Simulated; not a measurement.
The program is run on Y3Si3Ni (P1, 7 atoms in the cell), and the run fails. The aim is a self-consistent single point with DFT, PBEsol, plane waves, PAW files made with PBE.

Cell that was meant: a = 9.1686 Å, b = 9.1686 Å, c = 9.1686 Å, α = 155.39°, β = 153.88°, γ = 36.20°.

Part of the input:

Input:
```yaml
kpoints:
  mp_grid: { grid: [5, 5, 7] }
hamiltonian:
  xc: gga
  pseudopotentials: { paw: { folder: ./paw }, kind: paw }
scf:
  occupations: { method: gaussian, width: 0.05 }
```

Output, abridged:

```
Error: YAML parse error: error: line 19 column 7: hamiltonian.xc: unknown variant `gga`, expected one of `lda`, `lda-pw`, `pw92`, `pbe`, `pbesol`, `rpbe`, `revpbe`, `blyp`, `pbe0`, `revpbe0`, `b3lyp`, `b3lyp5`, `hse06`, `wpbeh`, `hiss`, `lc_wpbe`, `cam_b3lyp`, `hf`, `r2scan`, `r2scanh`, `r2scan0`, `r2scan50`
  --> <input>:19:7
   |
17 |   mp_grid: { grid: [5, 5, 7] }
18 | hamiltonian:
19 |   xc: gga
   |       ^ hamiltonian.xc: unknown variant `gga`, expected one of `lda`, `lda-pw`, `pw92`, `pbe`, `pbesol`, `rpbe`, `revpbe`, `blyp`, `pbe0`, `revpbe0`, [...]
20 |   pseudopotentials: { paw: { folder: ./paw }, kind: paw }
21 | scf:
   |
```

Task: Read the log: what does the program object to, and what is the fix?

Result: The fault is a value that the program does not know. The key takes a closed list of words, and names differ between codes. To fix it, use the accepted word for the functional that is meant, here `pbesol`; another word from the list would run a different functional. The program stopped before any SCF iteration.

The sound input it was made from differs as follows:
```diff
-  xc: gga
+  xc: pbesol
```

With that input, the run converged in 10 iterations: free energy E − TS (on the zero of these files) -19060.7209 eV; Fermi level (on the code's own zero) 10.84 eV; pressure -1.88 GPa; largest force (vector length) 0.322 eV/Å (DFT, PBEsol, plane waves, PAW files made with PBE).

On the sound input: the starting cell comes from a database of computed structures (which also holds hypothetical and non-ambient phases and stackings), without a prior relaxation at this level. Its atoms were displaced at random from the sites of space group no. 44. Spin polarisation is off. The program's pressure includes its estimate of the finite-basis (Pulay) stress.
